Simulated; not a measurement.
## SrCl2: response to strain

Base system: SrCl2 in the fluorite structure (space group Fm-3m, No. 225).

```
SrCl2
1.0
    0.00000     3.52050     3.52050
    3.52050     0.00000     3.52050
    3.52050     3.52050     0.00000
Sr Cl
1 2
Direct
  0.00000   0.00000   0.00000
  0.25000   0.25000   0.25000
  0.75000   0.75000   0.75000
```

Cartesian axes are those of the cell as printed.

Strains are applied to the cell and any free atomic positions relax; under biaxial strain the out-of-plane vector relaxes too.

Computed with PBE, no SOC.

| biaxial strain, plane normal [001], relaxed out of plane (%) | out-of-plane strain (%) |
|---|---|
| -3 | 1.69 |
| -2.5 | 1.39 |
| -2 | ? |
| -1.5 | 0.81 |
| -1 | 0.53 |
| -0.5 | 0.25 |
| 0 | 0.00 |

Fit ε⊥ = −νε + γε² (strains in %) to the rows shown and predict the withheld row.

Least squares on the printed values gives ν = 0.51 (the biaxial Poisson response) and γ = 0.018 (largest residual 0.01 %); this predicts 1.09 %, and the run gives 1.09 %, in agreement.

Stability against distortions was not tested.
